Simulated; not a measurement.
GaP (I-4m2), the program with PBEsol with spin-orbit coupling, rigid bands: Condition of this run: biaxial stress xx = yy = 2 GPa (compression positive) (the target of the relaxation). band gap 1.28 eV, N_c = 2.54e19 cm⁻³ and N_v = 1.03e19 cm⁻³ at 300 K, conductivity masses along x (a = (0.00, 2.68, 2.75) Å; b = (2.68, 0.00, 2.75) Å; c = (2.68, 2.68, 0.00) Å) of 0.416 mₑ (electrons) and 0.368 mₑ (holes). Take k_BT = 0.02585 eV.

Problem. What thermal injection velocity √(2k_BT/πm) limits a ballistic channel along the direction named?

Solution. 8.34e6 cm/s for electrons and 8.87e6 cm/s for holes, a ratio of √(m_h/m_e) = 0.941, for dilute carriers.

Problem. What built-in voltage has an abrupt junction with N_A = 1e17 and N_D = 1e17 cm⁻³, all dopants ionised?

Solution. V_bi = E_g/e − (k_BT/e) ln(N_c N_v/(N_A N_D)) = 1.28 − 0.02585 × 10.17 = 1.02 V. It follows the computed gap one for one.

Problem. A film of it is 2 nm thick, with its normal along the direction named. Estimate the confinement energies in an infinite well.

Solution. ħ²π²/(2m t²) = 0.376 eV·nm²/(m/mₑ × t²) gives 226 meV for electrons and 255 meV for holes, so the gap would widen to about 1.76 eV. Finite barriers and nonparabolic bands lower this, and with several valleys or bands the heaviest mass along the normal sets the lowest level, not this average.

Rigid, parabolic bands with the computed gap; masses take one relaxation time for all states.
